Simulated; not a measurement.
## CdI2, response to strain

Base system: CdI₂ in the CdI2 type structure (space group P-3m1, No. 164; a = 4.242 Å, c = 6.822 Å; layered, stacked along the Cartesian z axis). Axes: x lies along a and z along c of the hexagonal cell.

Strains are applied to the cell and any free atomic positions relax.

The values are results of PBE-D3(BJ), no spin-orbit coupling, not measurements.

Notes on the quantities. energy relative to the base: free energy F.

```csv
change,largest internal atomic displacement,gap character,energy relative to the base,volume per atom
base,–,–,0 meV/atom,35.44 Å³
tensor shear ε_xz = +0.29 %,–,"indirect, k = (0.111, -0.111, -0.200) in the run's primitive reciprocal basis → k = (0.444, 0, -0.400) in the run's primitive reciprocal basis",0.0 meV/atom,35.44 Å³
tensor shear ε_xz = +1.43 %,0.032 Å,"indirect, k = (0.111, -0.111, -0.200) in the run's primitive reciprocal basis → k = (0.444, 0, -0.400) in the run's primitive reciprocal basis",+0.5 meV/atom,35.44 Å³
tensor shear ε_xz = +1.14 %,0.025 Å,"indirect, k = (0.111, -0.111, -0.200) in the run's primitive reciprocal basis → k = (0.444, 0, -0.400) in the run's primitive reciprocal basis",+0.3 meV/atom,35.44 Å³
tensor shear ε_xz = +2.00 %,0.045 Å,"indirect, X → k = (0.444, 0, -0.400) in the run's primitive reciprocal basis",+1.0 meV/atom,35.43 Å³
tensor shear ε_xz = +1.71 %,0.039 Å,"indirect, X → k = (0.444, 0, -0.400) in the run's primitive reciprocal basis",+0.7 meV/atom,35.43 Å³
tensor shear ε_xz = +0.86 %,0.019 Å,"indirect, k = (0.111, -0.111, -0.200) in the run's primitive reciprocal basis → k = (0.444, 0, -0.400) in the run's primitive reciprocal basis",+0.2 meV/atom,35.44 Å³
tensor shear ε_xz = +0.57 %,0.012 Å,"indirect, k = (0.111, -0.111, -0.200) in the run's primitive reciprocal basis → k = (0.444, 0, -0.400) in the run's primitive reciprocal basis",+0.1 meV/atom,35.44 Å³
```

With I present, leaving out spin-orbit coupling can change the band edges. No phonon test of stability was made. Labels are those of the standard path for the cell's own space group.
